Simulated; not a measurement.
# A computed series for GaAs: alloy series

The reference is GaAs in the zinc blende structure (space group F-43m, No. 216; a = 5.667 Å).

The other end (x = 1) is GaP in the zinc blende structure (space group F-43m, No. 216): 20.25 Å³/atom, gap 1.85 eV.

P replaces a fraction x of As; each row is one arrangement (x, atoms in the cell, starting space group or random), fully relaxed.

Levels (PAW): r2SCAN (500 eV, scalar-relativistic without spin-orbit coupling); HSE06 (420 eV, scalar-relativistic without spin-orbit coupling).

Band gaps by level, all at the geometries relaxed with r2SCAN:

```json
[
 {"case": "base", "r2SCAN": "0.96 eV", "HSE06": "1.36 eV"},
 {"case": "x(P) = 0.25, 8 atoms, Amm2", "r2SCAN": "1.22 eV", "HSE06": "___"},
 {"case": "x(P) = 0.25, 8 atoms, I-42m", "r2SCAN": "1.29 eV", "HSE06": "___"},
 {"case": "x(P) = 0.25, 8 atoms, P-4m2", "r2SCAN": "1.26 eV", "HSE06": "___"},
 {"case": "x(P) = 0.5, 8 atoms, P-4m2", "r2SCAN": "1.59 eV", "HSE06": "___"},
 {"case": "x(P) = 0.75, 8 atoms, P-4m2", "r2SCAN": "1.70 eV", "HSE06": "2.06 eV"}
]
```

Task: Complete the table.

Result: 
- x(P) = 0.25, 8 atoms, Amm2, HSE06: 1.62 eV
- x(P) = 0.25, 8 atoms, I-42m, HSE06: 1.69 eV
- x(P) = 0.25, 8 atoms, P-4m2, HSE06: 1.66 eV
- x(P) = 0.5, 8 atoms, P-4m2, HSE06: 2.00 eV

Single points use the geometry relaxed with r2SCAN. The hybrid gap comes from the SCF mesh plus the semilocal run's edge points and a few special points and is an upper bound. Each cell is one ordered arrangement of few atoms, which overstates ordering effects compared with a random alloy. Stability against distortions was not tested.
